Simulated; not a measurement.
**Migration barriers: interstitial Li in wurtzite BeO, charge state +1**

Consider interstitial Li in wurtzite BeO, charge state +1. These are PBE, PAW (plane waves to 420 eV) values and carry that method's errors.

Settings: 72 host sites, the relaxed PBE lattice, the Γ point alone, smearing 0.01 eV, spin-restricted, no image-charge correction. Static, classical nuclei. The charge state is imposed; whether it is stable for some Fermi level was not computed. Sites that were not tried may lie lower.

Barriers: single points on a 2×2×2 k-point mesh shifted by half a step along c at the bands' geometries.

```json
[
 {"Route": "Li moves alone to another site", "Start site over the lowest site run (eV)": "0.00", "Hop (Å)": "2.20", "Forward barrier (eV)": "1.52", "Backward barrier (eV)": "1.52", "Neighbours at the start": "3 Be at 1.93, 3 Be at 2.17; 3 O at 1.78, 3 O at 2.05 Å", "Neighbours at the saddle": "3 Be at 1.83; 3 O at 1.64 Å", "Saddle order": "not checked, on a symmetry element", "Forward, on the band's own sampling (eV)": "1.53"}
]
```

Paths come from climbing-image nudged elastic band runs.  A band can be held on a symmetry element, so unchecked saddle points there may be too high. A further band (Li moves alone to another site, 2.71 Å) gave 1.03 eV forward on its own sampling, 1.03 eV above the lowest site run, but a shoulder points to a second hump between its images, so it is not taken as a result. 1 more band(s) gave no usable saddle point.
